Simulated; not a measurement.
Structure of amorphous silicon nitride (Si₃₆N₄₈) (periodic cell):

```xyz
84
Lattice="9.8397 0.0000 0.0000 0.0000 9.8397 0.0000 0.0000 0.0000 9.8397" Properties=species:S:1:pos:R:3 pbc="T T T"
Si     8.9456     1.2014     5.8802
Si     4.3364     6.0028     5.2525
Si     0.2668     2.0267     0.2619
Si     3.6068     8.5759     1.7771
Si     7.8831     6.9621     9.4156
Si     0.9624     2.3782     2.7694
Si     8.3873     4.3019     9.2698
Si     1.1391     4.1908     7.9991
Si     3.9562     3.4883     7.0117
Si     4.7274     1.3549     8.9648
Si     7.0192     0.3169     4.4956
Si     1.0630     9.3668     3.2508
Si     0.4754     9.0959     0.7830
Si     6.8498     2.9637     7.7624
Si     2.9391     0.9512     0.9687
Si     7.9406     2.5078     2.7987
Si     7.2318     6.3446     4.7284
Si     4.0545     6.1670     1.1833
Si     2.4317     8.3535     5.8839
Si     8.7335     4.1591     6.2444
Si     1.7836     4.1299     5.1043
Si     6.2092     5.8770     7.3674
Si     2.9603     3.6211     0.1586
Si     7.4559     8.4344     6.9636
Si     6.5555     5.4084     2.6955
Si     0.8304     5.9982     0.5905
Si     9.3601     5.0095     3.3462
Si     4.8273     9.2419     6.2049
Si     2.1803     1.3806     5.4881
Si     7.8349     8.3644     2.2147
Si     0.5055     7.3541     8.2343
Si     5.8233     8.4431     9.4157
Si     1.6630     0.2376     7.8972
Si     2.0138     6.6274     3.4870
Si     5.8584     3.3956     0.9331
Si     5.8260     0.6724     1.8058
N      7.5847     4.6827     7.5405
N      2.7078     3.5437     8.2738
N      4.4305     7.7738     0.4814
N      1.9040     2.4044     1.1319
N      5.5016     0.3830     5.0886
N      9.3666     2.1001     1.8216
N      1.5131     1.1143     3.8411
N      5.8872     9.0412     7.6548
N      8.1436     9.4929     5.7770
N      8.6135     5.2946     4.9478
N      0.7532     7.6373     0.0854
N      8.2245     1.6275     4.2663
N      1.9817     9.4064     1.6428
N      8.7633     5.6690     0.3261
N      6.2709     6.6432     8.8589
N      5.4561     5.0554     1.4305
N      0.7478     3.7315     3.7551
N      4.7746     5.0349     6.7117
N      0.7816     1.1421     6.5158
N      4.3972     2.6931     0.3516
N      1.5089     8.3808     7.3456
N      2.6807     5.1927     0.7480
N      2.6782     5.5497     4.7093
N      7.3918     8.2165     0.5834
N      8.6624     7.7018     8.0103
N      8.1374     2.5138     6.7105
N      1.5671     8.1326     4.3463
N      5.8063     0.3850     0.0645
N      0.0044     3.3614     9.0747
N      5.2113     2.3974     7.5940
N      6.8197     9.5617     2.8411
N      4.0141     7.6569     5.7768
N      6.7725     7.0358     6.1718
N      0.4183     0.4786     9.3622
N      7.5653     6.8661     3.0803
N      2.9750     2.9477     5.6037
N      5.7137     5.5806     4.2176
N      7.0554     3.2387     9.5069
N      4.1464     0.3637     2.1037
N      0.6135     4.1393     6.3918
N      6.3469     2.2826     2.1688
N      3.0788     0.6850     9.0201
N      0.6769     6.0365     2.4832
N      0.9891     5.7503     8.5427
N      3.4053     7.0691     2.5761
N      3.0980     0.1270     6.2732
N      7.9291     4.2523     2.6566
N      9.4849     8.9863     2.3144
```

All values below come from PBE, scalar-relativistic without spin-orbit coupling (plane waves to 420 eV, PAW).

A CHGNet melt-quench gave the starting glass, which DFT then relaxed. N atoms were pushed apart under 1.9 Å during the dynamics, to hinder bonds among them. It is the lowest in DFT energy of 2 quenches. It is a model cell: composition and starting density were chosen by hand, and all elements were melted together. No dispersion term was used. Its density started from a set value of 2.98 and ended at 2.93 g/cm³. The simulated quench (nominally 300 K/ps over its main leg) is rapid and tends to freeze in more defects than a deposited or slowly cooled glass has. Values belong to this one cell and scatter from quench to quench. The volume was free in the relaxation, at fixed shape. Stress components on the final sampling reach 3.6 GPa.

Bonds are counted up to Si-Si 2.60 Å, Si-N 2.24 Å, N-N 1.70 Å. Two cations that share two anions don't count as bonded, nor two that share one unless they lie closer than Si-Si 2.38 Å.

### Question
Give the coordination numbers, mean bond lengths and angles.

### Answer

```json
{
  "Mean coordination of Si by anions": "4.08 (33 with 4, 3 with 5)",
  "Mean coordination of N": "3.06 (1 with 2, 43 with 3, 4 with 4)",
  "Mean Si-N bond": "1.773 Å (spread 0.072 Å, 147 counted)",
  "Bond angle at Si": "mean 108.9°, spread 14.9°",
  "Bond angle at N": "mean 116.1°, spread 15.9°"
}
```

### Question
Which atoms depart from the most common coordination of their element?

### Answer
Si26 has 5 (N47 1.72 Å, N79 1.90 Å, N80 1.91 Å, N50 1.95 Å, N58 2.02 Å); Si32 has 5 (N39 1.79 Å, N64 1.85 Å, N44 1.86 Å, N60 1.88 Å, N51 1.94 Å); Si33 has 5 (N57 1.79 Å, N78 1.86 Å, N55 1.87 Å, N70 1.94 Å, N82 2.17 Å); N37 has 4 (Si20 1.81 Å, Si22 1.83 Å, Si14 1.88 Å, Si7 1.94 Å); N40 has 4 (Si15 1.79 Å, Si23 1.88 Å, Si6 1.89 Å, Si3 1.89 Å); N41 has 2 (Si11 1.63 Å, Si28 1.63 Å); N49 has 4 (Si13 1.76 Å, Si15 1.81 Å, Si4 1.83 Å, Si12 1.85 Å); N82 has 4 (Si29 1.74 Å, Si19 1.79 Å, Si28 1.88 Å, Si33 2.17 Å).

### Question
List the pairs of like atoms that count as bonded by the rules above.

### Answer
There are none by these rules.
